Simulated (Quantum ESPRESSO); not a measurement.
**Relaxation of cell and atoms of ScAu (Pm-3m, 2 atoms in the cell) at several settings**

```yaml
crystal:
  lattice:
    - [3.39047, 0.00000, 0.00000]
    - [0.00000, 3.39047, 0.00000]
    - [0.00000, 0.00000, 3.39047]
  atoms:
    - { symbol: Sc, position: [0.50000, 0.50000, 0.50000] }
    - { symbol: Au, position: [0.00000, 0.00000, 0.00000] }
```

Base: PBEsol, PSlibrary ultrasoft (PBE) pseudopotentials in Quantum ESPRESSO. Its settings: ecutwfc = 55 Ry; ecutrho = 495 Ry; occupations = smearing; smearing = fermi-dirac; degauss = 0.0073499 Ry; input_dft = pbesol; potentials = {Sc: Sc.pbe-spn-rrkjus_psl.1.0.0.UPF, Au: Au.pbe-n-rrkjus_psl.1.0.0.UPF}; K_POINTS = automatic 10 10 10 0 0 0; conv_thr = 1e-09 Ry; mixing_beta = 0.3. Starting volume 19.49 Å³ per atom.

Each line gives the change from the base single point and the result:

- calculation: scf → vc-relax; tprnfor: true → default; tstress: true → default; vdw_corr: default → grimme-d3; dftd3_version: default → 4; dftd3_threebody: default → false [DFT, PBEsol-D3(BJ), plane waves, PSlibrary ultrasoft (PBE) pseudopotentials]: pressure -0.01 GPa; final cell a = 3.3089 Å, b = 3.3089 Å, c = 3.3089 Å, α = 90.00°, β = 90.00°, γ = 90.00°; final volume per atom 18.11 Å³; relaxation steps 3.
- calculation: scf → vc-relax; tprnfor: true → default; tstress: true → default: pressure 0.01 GPa; final cell a = 3.3522 Å, b = 3.3522 Å, c = 3.3522 Å, α = 90.00°, β = 90.00°, γ = 90.00°; final volume per atom 18.84 Å³; relaxation steps 3.

The starting cell comes from a database of computed structures (which also holds hypothetical and non-ambient phases and stackings), without a prior relaxation at this level.
